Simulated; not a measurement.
CsPbBr3: response to strain

Take CsPbBr3 in the cubic perovskite structure (space group Pm-3m, No. 221) as the base.

```yaml
crystal:
  lattice:
    - [5.87207, 0.00000, 0.00000]
    - [0.00000, 5.87207, 0.00000]
    - [0.00000, 0.00000, 5.87207]
  atoms:
    - { symbol: Cs, position: [0.00000, 0.00000, 0.00000] }
    - { symbol: Pb, position: [0.50000, 0.50000, 0.50000] }
    - { symbol: Br, position: [0.50000, 0.00000, 0.50000] }
    - { symbol: Br, position: [0.00000, 0.50000, 0.50000] }
    - { symbol: Br, position: [0.50000, 0.50000, 0.00000] }
```

Cartesian axes are those of the cell as printed.

Strains are applied to the cell and any free atomic positions relax.

All numbers come from PBEsol (plane waves to 420 eV, PAW, no SOC).

| uniaxial strain ε_zz (%) | band gap (eV) |
|---|---|
| -3 | 1.21 |
| -2.4 | ? |
| -1.8 | 1.30 |
| -1.2 | 1.35 |
| -0.6 | 1.39 |
| 0 | 1.43 |

Q: Fit E_g = E₀ + Dε (ε in %) to the rows shown and predict the withheld row.

A: Least squares on the printed values gives E₀ = 1.43 eV, D = 73.9 meV per % of strain (largest residual 0.01 eV); this predicts 1.26 eV, and the run gives 1.26 eV, in agreement.

With Pb present, leaving out spin-orbit coupling can change the band edges. Whether these cells are dynamically stable was not tested. Many cubic perovskites are stable only at high temperature; tilts and polar distortions were not tested. This is not the structure that CsPbBr3 has at room temperature and ambient pressure.

The program is an electronic-structure code.
